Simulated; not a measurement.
Base system: Ta in the bcc (W type) structure (space group Im-3m, No. 229; a = 3.3061 Å; relaxed with 0.1 eV smearing). Axes: x, y, z lie along the cube axes.

Computed with plane-wave PAW DFT at the r2SCAN level (unnamed code 500 eV), no spin-orbit coupling.

One thing is altered: biaxial strain −1.25 %, plane normal [111], relaxed out of plane (Cartesian); in-plane vectors clamped, the third vector and the atoms free.

Question: What does the calculation give for the energy relative to the base and out-of-plane strain after the change?

Answer: The energy goes up by 5.5 meV/atom; the out-of-plane strain comes out as +1.27 %.

No phonon test of stability was made. All final runs are without spin polarisation.
